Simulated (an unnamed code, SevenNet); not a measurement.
ZrH2 (I4/mmm, No. 139): properties by level of theory

| level (code) | equilibrium lattice constant a (Å) | lattice parameter c (Å) |
|---|---|---|
| SevenNet-0 (SevenNet) | 3.555 | 4.400 |
| LDA (unnamed code) | 3.495 | 4.310 |
| PBE-D3(BJ) (unnamed code) | 3.505 | 4.339 |
| PBE-D4 (unnamed code) | 3.513 | 4.377 |
| r²SCAN-D4 (unnamed code) | 3.514 | 4.418 |

Caveats: the relaxation could not lower the start's symmetry, so the cell can be a saddle point above a distorted one (SevenNet-0, LDA, PBE-D3(BJ), PBE-D4, r²SCAN-D4). The unnamed code's density-functional and Hartree–Fock values are scalar-relativistic unless marked +SOC, with PAW data made under PBE.

The unnamed code is an electronic-structure program.
